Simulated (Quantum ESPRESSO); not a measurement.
Output of a Quantum ESPRESSO run (abridged):

```
     G-vector sticks info
     --------------------
     sticks:   dense  smooth     PW     G-vecs:    dense   smooth      PW
     Sum        1265     633    193                33881    11981    2103

     bravais-lattice index     =            1
     lattice parameter (alat)  =       7.0577  a.u.
     unit-cell volume          =     351.5543 (a.u.)^3
     number of atoms/cell      =            2
     number of atomic types    =            2
     number of electrons       =        26.00
     number of Kohn-Sham states=           17
     kinetic-energy cutoff     =      40.0000  Ry
     charge density cutoff     =     320.0000  Ry
     scf convergence threshold =      1.0E-10
     mixing beta               =       0.7000
     number of iterations used =            8  plain     mixing
     Exchange-correlation= SLA  PW   PSX  PSC
                           (   1   4  10   8   0   0   0)

     crystal axes: (cart. coord. in units of alat)
               a(1) = (   1.000000   0.000000   0.000000 )
               a(2) = (   0.000000   1.000000   0.000000 )
               a(3) = (   0.000000   0.000000   1.000000 )

     reciprocal axes: (cart. coord. in units 2 pi/alat)
               b(1) = (  1.000000  0.000000  0.000000 )
               b(2) = (  0.000000  1.000000  0.000000 )
               b(3) = (  0.000000  0.000000  1.000000 )

     ./y_pbesol_v1.4.uspp.F.UPF
     Pseudo is Ultrasoft + core correction, Zval = 11.0
     Using radial grid of  885 points,  6 beta functions with:
     Q(r) pseudized with  8 coefficients,  rinner =    1.200   1.200   1.200
                                                       1.200   1.200

     ./sb_pbesol_v1.4.uspp.F.UPF
     Pseudo is Ultrasoft + core correction, Zval = 15.0
     Using radial grid of  891 points,  6 beta functions with:
     Q(r) pseudized with  8 coefficients,  rinner =    1.350   1.350   1.350
                                                       1.350   1.350

     atomic species   valence    mass     pseudopotential
     Y                11.00    88.90580     Y ( 1.00)
     Sb               15.00   121.76000     Sb( 1.00)

     48 Sym. Ops., with inversion, found

   Cartesian axes

     site n.     atom                  positions (alat units)
         1        Y      tau(   1) = (   0.0000000   0.0000000   0.0000000  )
         2        Sb     tau(   2) = (   0.5000000   0.5000000   0.5000000  )

     number of k points=    20  Marzari-Vanderbilt smearing, width (Ry)=  0.0073
                       cart. coord. in units 2pi/alat
        k(    1) = (   0.0000000   0.0000000   0.0000000), wk =   0.0092593
        k(    2) = (   0.0000000   0.0000000   0.1666667), wk =   0.0555556
        k(    3) = (   0.0000000   0.0000000   0.3333333), wk =   0.0555556
   [... 17 lines left out ...]

     Dense  grid:    33881 G-vectors     FFT dimensions: (  45,  45,  45)

     Smooth grid:    11981 G-vectors     FFT dimensions: (  30,  30,  30)

     Initial potential from superposition of free atoms

     starting charge      24.9959, renormalised to      26.0000

     Self-consistent Calculation

     iteration #  1     ecut=    40.00 Ry     beta= 0.70
     Davidson diagonalization with overlap
     ethr =  1.00E-02,  avg # of iterations =  2.2

     total energy              =    -277.25939273 Ry
     estimated scf accuracy    <       0.41708833 Ry

     iteration #  2     ecut=    40.00 Ry     beta= 0.70
     Davidson diagonalization with overlap
     ethr =  1.60E-03,  avg # of iterations =  2.0

     total energy              =    -277.37367295 Ry
     estimated scf accuracy    <       0.03943928 Ry

     iteration #  3     ecut=    40.00 Ry     beta= 0.70
     Davidson diagonalization with overlap
     ethr =  1.52E-04,  avg # of iterations =  2.9

     total energy              =    -277.38327422 Ry
     estimated scf accuracy    <       0.00893309 Ry

   [... 4 blocks of this kind left out ...]

     iteration #  8     ecut=    40.00 Ry     beta= 0.70
     Davidson diagonalization with overlap
     ethr =  6.22E-11,  avg # of iterations =  4.8

     total energy              =    -277.38565320 Ry
     estimated scf accuracy    <          3.5E-10 Ry

     iteration #  9     ecut=    40.00 Ry     beta= 0.70
     Davidson diagonalization with overlap
     ethr =  1.35E-12,  avg # of iterations =  4.3

     End of self-consistent calculation

          k = 0.0000 0.0000 0.0000 (  1503 PWs)   bands (ev):

   -30.5347 -15.9218 -15.9218 -15.9141 -15.9141 -15.9141 -10.4776 -10.4776
   -10.4776   1.5323  11.5986  11.5986  12.7970  12.7970  12.7970  15.6159
    15.6159

          k = 0.0000 0.0000 0.1667 (  1478 PWs)   bands (ev):

   -30.5312 -15.9216 -15.9166 -15.9166 -15.9156 -15.9139 -10.5403 -10.4698
   -10.4698   1.8243  10.1595  11.7568  12.4249  12.4249  13.3024  15.6661
    16.1634

   [... 18 blocks of this kind left out ...]

     the Fermi energy is    12.4122 ev

!    total energy              =    -277.38565321 Ry
     estimated scf accuracy    <          2.0E-11 Ry
     smearing contrib. (-TS)   =      -0.00019583 Ry
     internal energy E=F+TS    =    -277.38545737 Ry

     The total energy is F=E-TS. E is the sum of the following terms:
     one-electron contribution =     -87.21831922 Ry
     hartree contribution      =      57.35447604 Ry
     xc contribution           =     -70.92851334 Ry
     ewald contribution        =    -176.59310086 Ry

     convergence has been achieved in   9 iterations

     Forces acting on atoms (cartesian axes, Ry/au):

     atom    1 type  1   force =     0.00000000    0.00000000    0.00000000
     atom    2 type  2   force =     0.00000000    0.00000000    0.00000000

     Total force =     0.000000     Total SCF correction =     0.000000

          total   stress  (Ry/bohr**3)                   (kbar)     P=        7.58
   0.00005155   0.00000000   0.00000000            7.58        0.00        0.00
   0.00000000   0.00005155   0.00000000            0.00        7.58        0.00
   0.00000000   0.00000000   0.00005155            0.00        0.00        7.58

   JOB DONE.
```

Q: Reconstruct the input of this run.

A: Other spellings and defaults could give the same log, and not every line can be read from it. The input that was run (DFT, PBEsol, plane waves, GBRV 1.5 ultrasoft (PBESOL) pseudopotentials):

```fortran
&control
    calculation = 'scf',
    outdir = './work',
    pseudo_dir = './',
    tprnfor = .true.,
    tstress = .true.,
/
&system
    ibrav = 1,
    celldm(1) = 7.05771512,
    nat = 2,
    ntyp = 2,
    ecutwfc = 40,
    ecutrho = 320,
    occupations = 'smearing',
    smearing = 'cold',
    degauss = 0.0073499,
/
&electrons
    conv_thr = 1.0d-10,
/
ATOMIC_SPECIES
Y     88.9058  y_pbesol_v1.4.uspp.F.UPF
Sb   121.7600  sb_pbesol_v1.4.uspp.F.UPF
ATOMIC_POSITIONS bohr
Y     0.00000000    0.00000000    0.00000000
Sb    3.52885756    3.52885756    3.52885756
K_POINTS automatic
6 6 6  0 0 0
```

The starting cell comes from a database of computed structures (which also holds hypothetical and non-ambient phases and stackings), without a prior relaxation at this level. Its lattice was rescaled by a random factor within 2.5 % of one.
